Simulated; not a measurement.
Starting geometry of a relaxation of a model of amorphous In9Ga9Zn9O33N2, as a machine-learned potential (CHGNet) left it. It is a model cell: composition and starting density were chosen by hand, and all elements were melted together. Its two N atoms are bonded to each other as a pair, not built in as separate nitride ions.

```xyz
62
Lattice="9.1996 0.0000 0.0000 0.0000 9.1996 0.0000 0.0000 0.0000 9.1996" Properties=species:S:1:pos:R:3 pbc="T T T"
In     4.3522     5.1203     3.4467
In     4.1603     1.5946     4.9054
In     7.0674     7.8003     4.6009
In     7.3918     6.9000     1.3835
In     0.5618     6.3066     4.2344
In     9.0512     0.6686     2.5274
In     7.5644     3.9834     3.2113
In     4.8441     7.7223     8.9342
In     3.1202     1.4708     1.2816
Ga     7.2915     2.0146     5.6137
Ga     6.1832     1.2444     1.8072
Ga     1.6860     7.1387     1.3123
Ga     8.4119     4.5921     6.4220
Ga     4.8743     4.2068     0.5959
Ga     0.9401     2.3204     7.4633
Ga     3.8040     7.5580     5.9299
Ga     1.4840     2.9474     4.4154
Ga     1.2848     8.8987     5.5602
Zn     4.9668     1.4288     7.7459
Zn     2.3517     5.5139     7.3363
Zn     1.4169     4.1073     1.5870
Zn     5.5926     4.6989     6.9170
Zn     7.6985     3.4440     0.0994
Zn     1.9458     8.7172     8.2691
Zn     4.3768     8.3549     3.0175
Zn     8.0145     0.3909     8.3952
Zn     8.7207     6.9547     7.8001
O      1.8868     5.8823     2.6352
O      7.7089     1.8535     3.7809
O      7.6723     6.1609     3.3378
O      8.3100     6.4445     5.9082
O      0.2857     8.8022     7.1914
O      6.8266     3.8583     5.4643
O      4.5507     1.2665     2.8784
O      0.1066     4.1912     4.5976
O      1.9728     6.9310     5.7809
O      3.7566     8.8312     7.4132
O      7.0677     7.8560     8.6599
O      3.0726     8.9777     4.7021
O      7.8811     1.4455     0.8713
O      1.4620     6.7252     8.7015
O      4.2673     6.2044     7.2914
O      5.3587     6.0070     0.9260
O      5.8625     0.9134     6.0382
O      7.4295     4.9252     7.9976
O      6.1420     3.2753     1.6762
O      1.4313     1.6468     5.7688
O      3.2080     3.6090     1.1767
O      6.4886     8.5981     2.5505
O      8.7650     4.3795     1.4793
O      0.0727     8.0581     1.4474
O      1.6961     1.4169     8.8821
O      5.0491     0.7050     0.3407
O      8.2185     2.1119     7.2848
O      3.2000     8.2628     1.3507
O      0.9242     4.1638     7.2848
O      5.0235     3.3219     8.1880
O      0.0295     8.5273     4.2198
O      4.9963     7.1024     4.5460
O      1.4628     2.0814     2.7527
N      2.9001     4.0709     5.0212
N      3.8798     3.6312     5.7365
```

Method: PBE, scalar-relativistic without spin-orbit coupling (plane waves to 420 eV, PAW). Sampling: the zone centre alone; Fermi-Dirac width 0.02 eV; no spin polarisation. The cell may change its shape at fixed volume.

Neighbours within In-In 3.12 Å, In-Ga 2.90 Å, In-Zn 2.90 Å, In-O 2.76 Å, In-N 2.56 Å, Ga-Ga 2.68 Å, Ga-Zn 2.68 Å, Ga-O 2.52 Å, Ga-N 2.32 Å, Zn-Zn 2.68 Å, Zn-O 2.52 Å, Zn-N 2.32 Å, O-O 1.58 Å, O-N 1.64 Å, N-N 1.70 Å count as bonded. Two cations that share two anions don't count as bonded, nor two that share one unless they lie closer than In-In 3.04 Å, In-Ga 2.82 Å, In-Zn 2.82 Å, Ga-Ga 2.61 Å, Ga-Zn 2.61 Å, Zn-Zn 2.61 Å.

**Question.** What does the relaxation do?

**Answer.** The energy falls by 25 meV/atom in 21 steps, and the largest force component goes from 2.36 to 0.021 eV/Å. The run converged. Stress components of up to 3.3 GPa stay. Mean coordination at one set of cut-offs (metal atoms count anions alone where O, N, F or Cl are present): In 5.11 to 5.33, Ga 4.44 to 4.44, Zn 4.33 to 4.22, O 3.70 to 3.73, N 2.50 to 2.50 (the N-N bond, which stays, is counted). A later run seeded with moments lost them.

**Question.** Which 12 atoms move most, and how (Å, apart from the cell's own change and a common shift)?

**Answer.** 
```
atom     dx     dy     dz
----  -----  -----  -----
O44    0.62  -0.60  -0.29
In2    0.15  -0.48   0.53
O36    0.18  -0.61  -0.13
O57    0.55   0.14   0.25
O46   -0.28   0.01   0.43
N61    0.45  -0.11  -0.17
In1   -0.17   0.33  -0.16
Zn19  -0.11   0.33   0.16
O48   -0.10   0.06  -0.33
O34   -0.08  -0.06   0.31
Ga18  -0.16   0.25  -0.07
O39   -0.22  -0.17   0.11
```
